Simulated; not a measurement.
Consider Bi$_{2}$Se$_{3}$ in the Bi2Te3 type structure (space group R-3m, No. 166).

```yaml
crystal:
  lattice:
    - [2.07216, 1.19636, 9.48267]
    - [-2.07216, 1.19636, 9.48267]
    - [0.00000, -2.39272, 9.48267]
  atoms:
    - { symbol: Bi, position: [0.40087, 0.40087, 0.40087] }
    - { symbol: Bi, position: [0.59913, 0.59913, 0.59913] }
    - { symbol: Se, position: [0.00000, 0.00000, 0.00000] }
    - { symbol: Se, position: [0.21052, 0.21052, 0.21052] }
    - { symbol: Se, position: [0.78948, 0.78948, 0.78948] }
```

The other end (x = 1) is Bi2Te3 (space group R-3m, No. 166): 33.65 Å³/atom, gap 0.26 eV.

The values are results of an electronic-structure code, PBE-D3(BJ), PAW, cutoff 420 eV, no SOC, not measurements.

Before the change:

Band gap: 0.16 eV

Now apply this change: Te replaces 50.0 % of the Se, ordered in a cell of 10 atoms (starting symmetry C2/m) and fully relaxed.

Tabulated Pauling electronegativity and covalent radius: Se 2.55, 1.20 Å; Te 2.10, 1.38 Å.

Starting cell:

```xyz
10
Lattice="2.1368 3.7010 0.0000 -6.4103 3.7010 0.0000 0.0000 -2.4673 9.7783" Properties=species:S:1:pos:R:3 pbc="T T T"
Bi     0.0000     2.4673     1.9813
Bi    -4.2735     2.4673     1.9813
Bi     0.0000     2.4673     7.7970
Bi    -4.2735     2.4673     7.7970
Se     0.0000     0.0000     0.0000
Te    -2.1368     1.2337     9.7783
Se     0.0000     0.0000     6.1756
Te    -2.1368     3.7010     6.1756
Te    -2.1368     1.2337     3.6026
Se    -4.2735     4.9346     3.6026
```

**Question.** What does the calculation give for the band gap and deviation of the volume from the linear after the change?

**Answer.** The band gap decreases by 0.04 eV (0.16 eV → 0.12 eV); the deviation of the volume from the linear (Vegard-type) interpolation is +0.1 %.

These are small ordered cells, not random alloys; other orderings at the same x differ. Spin-orbit coupling, missing from the scalar runs, can matter with Bi and Te. Whether these cells are dynamically stable was not tested. The zero or small gap of Bi4Te3Se3, Bi2Se3 and Bi2Te3 can change with the level of theory.
